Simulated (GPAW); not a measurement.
Checking a run of GPAW on SiO2 (P2_1, 12 atoms in the cell). The aim is a self-consistent single point with DFT LDA (Perdew-Wang 92), plane waves, GPAW PAW datasets LDA (gpaw-data 1.0.1).

Cell that was meant: a = 5.1453 Å, b = 8.3970 Å, c = 5.1847 Å, α = 90.00°, β = 119.22°, γ = 90.00°.

Part of the input:

```python
from gpaw import GPAW

atoms = Atoms(['Si', 'Si', 'Si', 'Si', 'O', 'O', 'O', 'O', 'O', 'O', 'O', 'O'],
              cell=[[2.722779, 0.000000, 0.000000],
                    [0.000000, 4.443502, 0.000000],
                    [-1.339160, 0.000000, 2.394603]],
              scaled_positions=[[0.622420, 0.938790, 0.352390],
                                [0.377580, 0.438790, 0.647610],
                                [0.289100, 0.063580, 0.685680],
[...]
            nbands=-6,
            convergence={'density': 1e-05, 'energy': 1e-05, 'bands': -4},
            symmetry={'symmorphic': False, 'tolerance': 0.0005},
            maxiter=60)

atoms.calc = calc
```

Log, with long lists cut:

```
Input parameters:
  convergence: {bands: -4,
                density: 1e-05,
                energy: 1e-05}
  kpts: {gamma: True,
   [... lines left out ...]
  11 O      1.367372    3.337692    0.799845    ( 0.0000,  0.0000,  0.0000)

Unit cell:
           periodic     x           y           z      points  spacing
  1. axis:    yes    2.722779    0.000000    0.000000    20     0.1188
  2. axis:    yes    0.000000    4.443502    0.000000    32     0.1389
  3. axis:    yes   -1.339160    0.000000    2.394603    20     0.1197

  Lengths:   2.722779   4.443502   2.743624
  Angles:   90.000000 119.215707  90.000000

Effective grid spacing dv^(1/3) = 0.1313
     iter     time        total  log10-change:
                         energy   eigst   dens
iter:   1 --:--:--   714.758917   +1.09
iter:   2 --:--:--   759.869754   -0.49  -0.41
iter:   3 --:--:--   966.919032   +0.74  -0.44
iter:   4 --:--:--   962.993502   -1.33  -1.28
iter:   5 --:--:--   962.507437   -1.90  -1.22
iter:   6 --:--:--   967.624881   -0.47  -1.18
iter:   7 --:--:--   966.703322   -1.53  -1.68
iter:   8 --:--:--   967.164763   -1.29  -1.57
iter:   9 --:--:--   967.205389   -3.11  -2.30
iter:  10 --:--:--   967.211476   -3.07  -2.54
iter:  11 --:--:--   967.211344   -3.58  -2.46
iter:  12 --:--:--   967.211372c  -5.39  -3.15
iter:  13 --:--:--   967.211870c  -4.53  -3.19
iter:  14 --:--:--   967.211858c  -5.84  -3.40
iter:  15 --:--:--   967.211798c  -5.44  -3.71
iter:  16 --:--:--   967.211836c  -6.19  -3.79
iter:  17 --:--:--   967.211857c  -5.72  -3.90
iter:  18 --:--:--   967.211858c  -7.43c -4.52
iter:  19 --:--:--   967.211859c  -7.28  -4.65
iter:  20 --:--:--   967.211860c  -7.72c -4.79
iter:  21 --:--:--   967.211860c  -9.44c -5.28c
Converged after 21 iterations.

Dipole moment: (-0.000000, -1.265770, -0.000000) |e|*Ang

Energy contributions relative to reference atoms: (reference = -47658.117279)

Kinetic:       +4466.588121
Potential:     -2972.529836
External:        +0.000000
XC:            -611.285568
Entropy (-ST):   +0.000000
Local:          +84.439143
SIC:             +0.000000
--------------------------
Free energy:   +967.211860
Extrapolated:  +967.211860

Showing only first 2 kpts
 Kpt  Band  Eigenvalues  Occupancy
  0    30     36.38408    2.00000
  0    31     36.70661    2.00000
  0    32     37.86328    0.00000
  0    33     41.70752    0.00000

  1    30     35.28439    2.00000
  1    31     36.04760    2.00000
  1    32     38.80848    0.00000
  1    33     40.44942    0.00000

   [... lines left out ...]
Fermi level: 37.28494
Gap: 1.157 eV
   [... lines left out ...]
  8 O    44.38950 -118.70657   -8.69086
  9 O   -44.38950 -118.70657    8.69086
 10 O    -0.37618   -0.41946    0.27301
 11 O     0.37618   -0.41946   -0.27301

Stress tensor:
   -51.462280     0.000000    -0.185426
     0.000000   -51.982665     0.000000
    -0.185426     0.000000   -51.982634
Stress (GPa, Voigt): [-8245.1661 -8328.541  -8328.536      0.       -29.7085     0.    ]
```

**Question.** Can these results be used? Check the input.

**Answer.** The run is not sound. The fault is this: cell numbers converted the wrong way (times 0.529). 1 bohr is 0.529 Å, so a mix-up scales every length by 1.89 or 0.529 and the volume by 6.75 or 0.148. To fix it, give the lengths in the unit that the key or card expects. The run converged in 21 iterations without an error; against the sound input the free energy goes up by 89.3 eV/atom, the largest force goes from 0.134 to 127.0 eV/Å and the gap on the mesh goes from 5.335 to 1.157 eV.

The sound input it was made from differs as follows (other fixes are possible):
```diff
-              cell=[[2.722779, 0.000000, 0.000000],
-                    [0.000000, 4.443502, 0.000000],
-                    [-1.339160, 0.000000, 2.394603]],
+              cell=[[5.145306, 0.000000, 0.000000],
+                    [0.000000, 8.397002, 0.000000],
+                    [-2.530645, 0.000000, 4.525144]],
-            maxiter=60)
+            maxiter=100)
```

With that input, the run converged in 35 iterations: free energy E − TS (from the program's reference atoms) -104.5762 eV; top of the valence band (on the code's own zero) -0.71 eV; gap on the k-point mesh 5.33 eV; largest force (vector length) 0.134 eV/Å (DFT LDA (Perdew-Wang 92), plane waves, GPAW PAW datasets LDA (gpaw-data 1.0.1)).

On the sound input: the starting cell comes from a database of computed structures (which also holds hypothetical and non-ambient phases and stackings), without a prior relaxation at this level. Its lattice was rescaled by a random factor within 2.5 % of one.
